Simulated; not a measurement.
Structures of equal composition on the (111) surface of fcc Au: a pseudomorphic layer of Cr in the host's stacking; a pseudomorphic layer of Cr in the other hollow. The slabs share one bottom face, and each structure is named by its start. These are constructed structures in small cells; real faces may alloy, dewet or reconstruct in larger ones, and not all known structures of the face are among them. Slabs of six Au planes (about 12 Å) below the Cr layer, Fermi-Dirac smearing of 0.1 eV. Bottom of the slabs: a bare face, its two planes held. Relaxed from the named starts with such symmetry as they have, on meshes of like density; energies extrapolated to zero smearing; no spin-orbit coupling, no U. Both runs are spin-polarised, with the Cr layer ferromagnetic, since the 1x1 cell holds one Cr atom; antiferromagnetic orders, which need larger cells, were not tried and may lie lower or change the order of the two hollows.

Level of theory: PBE (plane waves to 420 eV, PAW).

Problem. Order them by energy per 1x1 cell (lowest first) at the level PBE.

Solution. a pseudomorphic layer of Cr in the host's stacking (0.000 eV [spin, 4.2 μB a cell]), a pseudomorphic layer of Cr in the other hollow (0.023 eV [spin, 4.3 μB a cell])
